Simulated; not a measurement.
The structure below was relaxed with PBEsol (PAW; 420 eV plane waves; no SOC), at pressure 0.3 GPa.

```xyz
5
Lattice="3.9680 0.0000 0.0000 0.0000 3.9680 0.0000 0.0000 0.0000 4.0603" Properties=species:S:1:pos:R:3 pbc="T T T"
Nb     1.9840     1.9840     1.8190
K      0.0000     0.0000     3.7894
O      1.9840     1.9840     3.6803
O      1.9840     0.0000     1.6613
O      0.0000     1.9840     1.6613
```

Task: Find the space group and the Wyckoff positions.

Result: Space group P4mm (No. 99); a = b = 3.9680 Å, c = 4.0603 Å, α = β = γ = 90.00°

| atom | site | symmetry | x | y | z |
|---|---|---|---|---|---|
| Nb | 1b | 4mm | 0.5000 | 0.5000 | 0.4480 |
| K | 1a | 4mm | 0.0000 | 0.0000 | 0.9333 |
| O | 1b | 4mm | 0.5000 | 0.5000 | 0.9064 |
| O | 2c | 2mm. | 0.0000 | 0.5000 | 0.4092 |

Task: Describe the coordination.

Result: The crystal has 5 atoms in its conventional cell. Conventional cell: a = 3.9680 Å, b = 3.9680 Å, c = 4.0603 Å, α = 90.00°, β = 90.00°, γ = 90.00°. Nb sees 1 O at 1.861 Å and 4 O at 1.990 Å and 1 O at 2.199 Å (octahedral). K has 12 O at 2.769–2.910 Å (cuboctahedral). O1 sees 1 Nb at 1.861 Å and 1 Nb at 2.199 Å and 4 K at 2.808 Å (octahedral). O2 has 2 Nb at 1.990 Å and 2 K at 2.769 Å and 2 K at 2.910 Å (octahedral). (Neighbours: up to the widest gap in distance over summed covalent radii, below 1.35, at either atom; cation-cation and far metal-metal contacts left out.)

Load acts through the strain it causes; cell and atoms are relaxed under it. Whether these cells are dynamically stable was not tested. The cell was made from KNbO3 (space group P4mm, No. 99) by this change: pressure 0.3 GPa. This is not the structure that KNbO3 has at room temperature and ambient pressure.
